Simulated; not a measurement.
Si on the (100) surface of germanium (p(2x2) alternately buckled dimers; a constructed slab, bottom: dihydride, held), one in a cell of 66 Å², started at the site 'hollow Ge-Ge-Ge-Ge over Ge at depth 3.2 Å'

Level of theory: PBE (plane waves to 420 eV, PAW).

Set-up: 41 atoms, 11.3 Å thick at the start with caps and adatoms under the adsorbate (thin: gaps and levels are the slab's own); mesh 3x3x1; 0.01 eV smearing; dipole correction on; 24 atoms held, the rest relaxed; no symmetry held; spin-polarised, no spin-orbit, no U, no dispersion correction. The starting moment vanished. At the end it is bonded to 2 Ge. In PBE this state lies 0.15 eV over the lowest of the starts that converged ('over Ge at depth 1.6 Å').

```yaml
adsorption_energy_against_bulk_silicon_per_atom: 1.11 eV
change_of_the_step_from_the_bottom_to_the_top_vacuum_level_against_the_clean_slab: 0.075 eV
energy_released_by_relaxation: 0.93 eV
height of the binding atom over the mean of the host atoms within 0.3 Å of the top one: 0.904 Å
magnetic_moment_of_the_cell: 0.00 μB
nearest_host_atoms_of_the_binding_atom: Ge at 2.33 Å, Ge at 2.40 Å, Ge at 3.22 Å
largest_move_of_a_host_atom: 0.68 Å
caution: the clean host was not checked against rearrangement in a larger or rattled cell
note: in the relaxation the adsorbate left its starting site by 0.9 Å
cost: about 2.3 core-hours (a rough figure)
```

A negative adsorption energy means that the adsorbate is more stable on the surface than in its reference, here bulk silicon and not a free atom.
